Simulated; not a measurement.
Base system: CuI in the zinc blende structure (space group F-43m, No. 216; a = 5.939 Å).

Modification: a hydrostatic pressure of 2.1 GPa.

Levels (PAW): PBEsol (420 eV, spin-orbit coupling left out); r2SCAN (500 eV, scalar-relativistic without spin-orbit coupling); HSE06 (420 eV, without spin-orbit coupling).

At the geometry relaxed with PBEsol, these levels gave the following band gaps, in shuffled order: (a) 1.29 eV, (b) 1.92 eV, (c) 2.86 eV.

Q: Match each gap to its level.

A: (a) PBEsol; (b) r2SCAN; (c) HSE06.

Single points use the geometry relaxed with PBEsol. Spin-orbit coupling, missing from the scalar runs, can matter with I. Load acts through the strain it causes; cell and atoms are relaxed under it. No phonon test of stability was made. Tetrahedral semiconductors of this kind turn to denser phases somewhere between about 1 and 50 GPa; those were not computed, so compressed cells here can lie past the real transition. The final runs are not spin-polarised.
